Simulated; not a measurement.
Consider a periodic stack without vacuum, fcc Al (0 0 1) on hexagonal La2O3 (0 0 1) (film strained to the substrate, faces as cut): substrate slab O21La12, film Al30, surface cells [[-1, 2], [-1, -1]] and [[1, 3], [-2, -1]], film strained by -2.5 and +1.3 %, faces O/O and Al/Al as cut (like faces can put a slab off its formula). Its start:

```yaml
crystal:
  lattice:
    - [10.42600, 0.00000, 0.01127]
    - [-0.74471, 3.86965, 0.00000]
    - [-2.01970, 1.61780, 26.61976]
  atoms:
    - { symbol: O, position: [0.33353, 0.64491, 0.04372] }
    - { symbol: O, position: [0.66013, 0.30602, 0.04810] }
    - { symbol: O, position: [0.01376, 0.98326, 0.04724] }
    - { symbol: La, position: [0.45155, 0.17748, 0.09659] }
    - { symbol: La, position: [0.78493, 0.84498, 0.09498] }
    - { symbol: La, position: [0.12111, 0.51220, 0.09670] }
    - { symbol: La, position: [0.25151, 0.01876, 0.21399] }
    - { symbol: La, position: [0.58281, 0.68469, 0.21342] }
    - { symbol: La, position: [0.91497, 0.35107, 0.21283] }
    - { symbol: O, position: [0.37449, 0.55172, 0.27099] }
    - { symbol: O, position: [0.70313, 0.21576, 0.27163] }
    - { symbol: O, position: [0.03494, 0.88124, 0.27246] }
    - { symbol: O, position: [0.46886, 0.13972, 0.18940] }
    - { symbol: O, position: [0.80209, 0.80688, 0.18833] }
    - { symbol: O, position: [0.13403, 0.47180, 0.19042] }
    - { symbol: O, position: [0.23699, 0.05649, 0.12401] }
    - { symbol: O, position: [0.56795, 0.72266, 0.12263] }
    - { symbol: O, position: [0.90141, 0.39014, 0.12114] }
    - { symbol: La, position: [0.49166, 0.08080, 0.33010] }
    - { symbol: La, position: [0.82326, 0.74663, 0.33000] }
    - { symbol: La, position: [0.15399, 0.41258, 0.32883] }
    - { symbol: La, position: [0.28430, 0.91950, 0.44530] }
    - { symbol: La, position: [0.62095, 0.58631, 0.44832] }
    - { symbol: La, position: [0.95377, 0.25329, 0.44719] }
    - { symbol: O, position: [0.38833, 0.44675, 0.49482] }
    - { symbol: O, position: [0.74497, 0.12423, 0.49652] }
    - { symbol: O, position: [0.07473, 0.78743, 0.49987] }
    - { symbol: O, position: [0.50555, 0.04177, 0.42201] }
    - { symbol: O, position: [0.83861, 0.70861, 0.42139] }
    - { symbol: O, position: [0.16703, 0.37423, 0.41856] }
    - { symbol: O, position: [0.27281, 0.96015, 0.35249] }
    - { symbol: O, position: [0.60553, 0.62517, 0.35519] }
    - { symbol: O, position: [0.93667, 0.29141, 0.35385] }
    - { symbol: Al, position: [0.25578, 0.80321, 0.64937] }
    - { symbol: Al, position: [0.67133, 0.00329, 0.66476] }
    - { symbol: Al, position: [0.06360, 0.20632, 0.65098] }
    - { symbol: Al, position: [0.45542, 0.39608, 0.66327] }
    - { symbol: Al, position: [0.87481, 0.61274, 0.64933] }
    - { symbol: Al, position: [0.47197, 0.93964, 0.59268] }
    - { symbol: Al, position: [0.78503, 0.11142, 0.56219] }
    - { symbol: Al, position: [0.33288, 0.38817, 0.55655] }
    - { symbol: Al, position: [0.64464, 0.52525, 0.59415] }
    - { symbol: Al, position: [0.07096, 0.75234, 0.56627] }
    - { symbol: Al, position: [0.28279, 0.73585, 0.81109] }
    - { symbol: Al, position: [0.68184, 0.93716, 0.80752] }
    - { symbol: Al, position: [0.09396, 0.14192, 0.81012] }
    - { symbol: Al, position: [0.47289, 0.32950, 0.81390] }
    - { symbol: Al, position: [0.88836, 0.54212, 0.80413] }
    - { symbol: Al, position: [0.46602, 0.86431, 0.73740] }
    - { symbol: Al, position: [0.88390, 0.07735, 0.72920] }
    - { symbol: Al, position: [0.26538, 0.26762, 0.73014] }
    - { symbol: Al, position: [0.67128, 0.46812, 0.73505] }
    - { symbol: Al, position: [0.07619, 0.67258, 0.73104] }
    - { symbol: Al, position: [0.32026, 0.67155, 0.97716] }
    - { symbol: Al, position: [0.72545, 0.88944, 0.94658] }
    - { symbol: Al, position: [0.04686, 0.03208, 0.98271] }
    - { symbol: Al, position: [0.60349, 0.30978, 0.98393] }
    - { symbol: Al, position: [0.89767, 0.47388, 0.94992] }
    - { symbol: Al, position: [0.48636, 0.79551, 0.89535] }
    - { symbol: Al, position: [0.90523, 0.01420, 0.87682] }
    - { symbol: Al, position: [0.29435, 0.20153, 0.89129] }
    - { symbol: Al, position: [0.68752, 0.40469, 0.87813] }
    - { symbol: Al, position: [0.10601, 0.60739, 0.89122] }
```

The start was prepared with a machine-learned potential, and the result is one local minimum, with the in-plane cell held and forces under 0.04 eV/Å; the film can end far from its bulk form.

Calculation: PBE (plane waves to 420 eV, PAW). Spin–orbit coupling is left out; the runs are not spin-polarised; PBE gaps are too small against experiment. Its k-point mesh 3×7×1, Fermi–Dirac width 0.05 eV.

Predict the relaxed interface.


| Item | Value |
|---|---|
| interface area | 40.3 Å² |
| period | 26.05 Å |
| gaps between the outermost planes at the two interfaces | 1.40 and 1.40 Å |
| Al–La contacts across the interfaces within 1.22 times the sum of covalent radii | 18, mean 3.78 Å |
| Al–O contacts across the interfaces within 1.22 times the sum of covalent radii | 6, mean 1.74 Å |
